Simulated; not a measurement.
A computed series for Pt: response to strain and stress

Consider Pt in the fcc (Cu type) structure (space group Fm-3m, No. 225; a = 3.972 Å; relaxed with 0.1 eV smearing). Axes: x, y, z lie along the cube axes.

Strains are applied to the cell and any free atomic positions relax; under biaxial strain the out-of-plane vector relaxes too; under stress the whole cell relaxes.

Level of theory: PBE (PAW; 420 eV plane waves; no spin-orbit coupling), earlier PAW set.

Candidates:
(a) uniaxial stress, 3 GPa compression along z
(b) isotropic strain −2.79 %
(c) biaxial strain −2.39 %, plane normal [111], relaxed out of plane
(d) uniaxial stress, 1 GPa tension along z
(e) isotropic strain +4.60 %

Notes on the quantities. energy relative to the base: free energy F.

Problem. Order them by energy relative to the base, highest first.

Solution. (e) isotropic strain +4.60 % (+187 meV/atom), (b) isotropic strain −2.79 % (+96 meV/atom), (c) biaxial strain −2.39 %, plane normal [111], relaxed out of plane (+20 meV/atom), (a) uniaxial stress, 3 GPa compression along z (+4.1 meV/atom), (d) uniaxial stress, 1 GPa tension along z (+0.4 meV/atom)

Stability under load was not tested beyond the relaxation. The final runs are not spin-polarised. Pt lies near a magnetic instability that expansion can trigger; it was not tested.
